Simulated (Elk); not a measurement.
Several settings converged on FeAl (P4mm, 2 atoms in the cell)

```xyz
2
Lattice="2.9187 0.0000 0.0000 0.0000 2.9187 0.0000 0.0000 0.0000 2.9187" Properties=species:S:1:pos:R:3 pbc="T T T"
Al     1.4594     1.4594     1.5094
Fe     0.0000     0.0000     0.0000
```

Base method: LDA (PW92), all-electron FP-LAPW, Elk's shipped species files, APW+lo basis with extra local orbitals (Elk).

Base settings: xctype = 3; rgkmax = 8; stype = 3; swidth = 0.00367493 Ha; ngridk = 4 4 4; gmaxvr = 14 1/bohr; nxlo = 2; lorbcnd = true; rmtscf = 0.96; lmaxi = 3.

**The density cutoff**

The second cell is the first with its lattice scaled by 0.98.

The mesh stays at the base's, so the ladder's end is converged at best in this setting alone.

Only quantities that move along the ladder and can be compared are tabulated.

| gmaxvr | free energy less the last step's (meV/atom) | energy of the compressed cell less the first (meV/atom) |
|---|---|---|
| 7.2 1/bohr | -0.74 | -71.45 |
| 8.1 1/bohr | 0.33 | -72.04 |
| 8.9 1/bohr | 0.45 | -71.86 |
| 10.2 1/bohr | 0.23 | -71.85 |
| 11.5 1/bohr | 0.07 | -71.82 |
| 12.6 1/bohr | 0.08 | -71.82 |
| 14 1/bohr | 0.00 | -71.84 |
| 14.5 1/bohr | 0.00 | -71.84 |

Coarsest gmaxvr that holds the free energy within 0.5 meV/atom of the last step, with all finer ones: 8.1 1/bohr; the step before is off by 0.74 meV/atom.

**The setting lmaxapw**

The mesh stays at the base's, so the ladder's end is converged at best in this setting alone.

Only quantities that move along the ladder and can be compared are tabulated.

```tsv
lmaxapw	free energy less the last step's (meV/atom)
6	-9.43
7	-3.80
9	-0.33
10	-0.07
12	0.00
14	0.00
```

Coarsest lmaxapw that holds the free energy within 1 meV/atom of the last step, with all finer ones: 9; the step before is off by 3.8 meV/atom.

**The setting lmaxo**

The mesh stays at the base's, so the ladder's end is converged at best in this setting alone.

Only quantities that move along the ladder and can be compared are tabulated.

```tsv
lmaxo	free energy less the last step's (meV/atom)
3	2.45
4	0.49
5	1.73
7	-0.46
8	0.00
```

Coarsest lmaxo that holds the free energy within 1 meV/atom of the last step, with all finer ones: 7; the step before is off by 1.7 meV/atom.

On the base run: the starting cell has typed, rounded lattice constants, without a prior relaxation at this level. Its lattice was rescaled by up to half a per cent. One atom was moved a little off its site on purpose. Spin polarisation is off. Values depend on the basis (sphere radii, cutoffs, local orbitals), which need not be converged. Without a gap this mesh is coarse (it stands for a supercell whose shortest vector is 12 Å).

Left out of this page: 2 runs of the series outside the window shown, repeating another row's setting, or not comparable.
